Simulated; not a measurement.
Pb (Fm-3m), PBEsol, DFPT electron-phonon coupling, linearised Boltzmann equation: phonon-limited resistivity 11.5 μΩ·cm at 300 K, 15.4 μΩ·cm at 400 K, current-weighted mean free path 7.7 nm, Drude plasma energy 9.46 eV.

**Question.** Estimate the electronic thermal conductivity at 300 K by the Wiedemann-Franz law (L₀ = 2.44×10⁻⁸ W·Ω/K²).

**Answer.** L₀T/ρ = 2.44×10⁻⁸ × 300/(11.5×10⁻⁸) = 63.7 W/(m·K). Inelastic scattering puts the true Lorenz number somewhat under L₀ near and below the Debye temperature.

**Question.** What is the classical skin depth at 10 GHz (nonmagnetic, μ₀ = 1.257×10⁻⁶ H/m)?

**Answer.** δ = √(ρ/(π f μ₀)) = 1710 nm.

**Question.** What temperature coefficient of resistance follows, and how does it compare with 1/T?

**Answer.** (ρ₄₀₀ − ρ₃₀₀)/(100 K × ρ₃₀₀) = 3.39×10⁻³ K⁻¹, against 1/T = 3.33×10⁻³ K⁻¹ for a resistivity proportional to T. Impurities would add a constant and lower it.

A metal at this level (no band gap). Only scattering by harmonic phonons is included (no impurities, grain boundaries, electron-electron scattering or thermal expansion). Spin-orbit coupling is left out, which matters with elements this heavy. The run warned that the eigensolver left some states short of its tolerance. Halving the electron mesh (28x28x28) moves the resistivity by up to 2 % at 300 K, the mean free path by up to 1 %. Smearing 0.20 eV; phonons on a 5x5x5 q mesh, which this run doesn't test.
